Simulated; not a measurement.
Base system: S (space group P3_221, No. 154; a = 7.864 Å, c = 4.380 Å; a cell from a computed database, its experimental status unchecked; made of chains).

Calculations: r2SCAN, scalar-relativistic without spin-orbit coupling, earlier PAW set.

Before the change:

The volume per atom comes out as 26.07 Å³ and the smallest direct gap is 2.50 eV. The band gap is 2.32 eV and the c/a ratio is 0.557.

It is then changed as follows: cell and atoms relaxed at a pressure of 15 GPa.

Question: What does the calculation give for the volume per atom, smallest direct gap, band gap and c/a ratio after the change?

Answer: The volume per atom decreases by 9.091 Å³ to 16.97 Å³; the smallest direct gap drops by 0.88 eV (2.50 eV → 1.62 eV); the band gap falls by 0.79 eV to 1.53 eV; the c/a ratio rises by 0.091, from 0.557 to 0.648.

Load acts through the strain it causes; cell and atoms are relaxed under it. Whether these cells are dynamically stable was not tested. Competing high-pressure phases were not computed. No dispersion term is included, though the crystal is made of layers, chains or molecules, so its spacings can come out too wide. This is not the structure that S has at room temperature and ambient pressure.
